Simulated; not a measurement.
Consider a 24-atom cell of (Ti,Sn)O2 started in the anatase structure, site fractions Ti 0.500, Sn 0.500, short-range order 0.00 in the first shell of the mixed sites (0 is random, a negative value favours unlike neighbours), space group Cc at the end. Its start:

```yaml
crystal:
  lattice:
    - [1.96424, -1.96424, -5.04589]
    - [-7.85509, 0.00054, 0.00052]
    - [-0.00054, 7.85509, 0.00052]
  atoms:
    - { symbol: Ti, position: [0.01088, 0.49997, 0.99607] }
    - { symbol: Sn, position: [0.00907, 0.00550, 0.00632] }
    - { symbol: Ti, position: [0.98812, 0.49632, 0.48001] }
    - { symbol: Sn, position: [0.99206, 0.00105, 0.49561] }
    - { symbol: Ti, position: [0.51088, 0.37107, 0.12497] }
    - { symbol: Ti, position: [0.48812, 0.85501, 0.12132] }
    - { symbol: Sn, position: [0.50907, 0.38132, 0.63050] }
    - { symbol: Sn, position: [0.49206, 0.87061, 0.62605] }
    - { symbol: O, position: [0.10553, 0.28675, 0.02871] }
    - { symbol: O, position: [0.10343, 0.76940, 0.02696] }
    - { symbol: O, position: [0.08279, 0.27969, 0.52044] }
    - { symbol: O, position: [0.07509, 0.76208, 0.51962] }
    - { symbol: O, position: [0.60553, 0.40371, 0.91175] }
    - { symbol: O, position: [0.58279, 0.89544, 0.90469] }
    - { symbol: O, position: [0.60343, 0.40196, 0.39440] }
    - { symbol: O, position: [0.57509, 0.89461, 0.38708] }
    - { symbol: O, position: [0.40415, 0.10365, 0.60300] }
    - { symbol: O, position: [0.39352, 0.59761, 0.59694] }
    - { symbol: O, position: [0.42123, 0.11254, 0.10521] }
    - { symbol: O, position: [0.41414, 0.60248, 0.10410] }
    - { symbol: O, position: [0.91414, 0.47910, 0.22748] }
    - { symbol: O, position: [0.89352, 0.97194, 0.22261] }
    - { symbol: O, position: [0.92123, 0.48021, 0.73754] }
    - { symbol: O, position: [0.90415, 0.97800, 0.72865] }
```

Levels used, each named beside its values: PBE (plane waves to 420 eV, PAW); PBE with spin-orbit coupling (plane waves to 420 eV, PAW); HSE06 (plane waves to 420 eV, PAW). Geometries and values that name no level are of the first. Values not marked SOC have no spin–orbit coupling; the runs are not spin-polarised. Its k-point mesh 5×3×3, Fermi–Dirac width 0.01 eV. HSE06 ran on meshes of its own (3×2×2); its edges and gaps are taken over the mesh and over extra points off it, mostly where PBE has its edges.

Predict the alloy's volume, bond lengths and gap.


```
Quantity                                                                                                                                                                                                                      Result
--------------------------------------------------  --------------------------------------------------------------------------------------------------------------------------------------------------------------------------------
volume per atom                                                                                                                                                                                                             13.02 Å³
O–Ti bonds                                                                                                                                                                              1.994 Å on average, from 1.885 to 2.186 (24)
O–Sn bonds                                                                                                                                                                              2.073 Å on average, from 2.010 to 2.139 (24)
check of the structure type                         not passed: over a tenth of the atoms count other neighbours than the ideal type within 1.2 times their shortest bond (scaled by covalent radii), so no mixing enthalpy is given
PBE gap over the mesh and listed points off it                                                                                                                                                                               2.90 eV
HSE06 gap (3×2×2 mesh)                                                                                                                                                                                                       4.54 eV
PBE+SOC gap over the mesh and listed points off it                                                                                                                                                                           2.90 eV
```
